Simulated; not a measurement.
Defect: interstitial H in monoclinic ZrO2 with all lengths changed by +1 %, charge state +1. Level of theory: PBE, PAW (plane waves to 420 eV).

Settings: 96 host sites, the strained lattice (strain from the relaxed PBE one, atoms relaxed), the Γ point alone, smearing 0.01 eV, spin-restricted, no image-charge correction. Energies are static. The charge state is imposed; whether it is stable for some Fermi level was not computed. Sites that were not tried may lie lower.

Barriers: single points on a 2×2×2 k-point mesh shifted by half a step at the bands' geometries.

The step: a direct jump of one H atom; the atom moves 1.11 Å along (0.06, 0.16, 0.13) of the unit cell; the moving atom starts with neighbours O at 0.99, O at 1.96 Å and ends with O at 0.98 Å.

### Question
What migration barrier of this step does PBE, PAW give?

### Answer
0.31 eV forward and 0.30 eV back. At the saddle the moving atom has neighbours O at 1.23, O at 1.25; Zr at 2.16 Å. The saddle point's order was not checked.
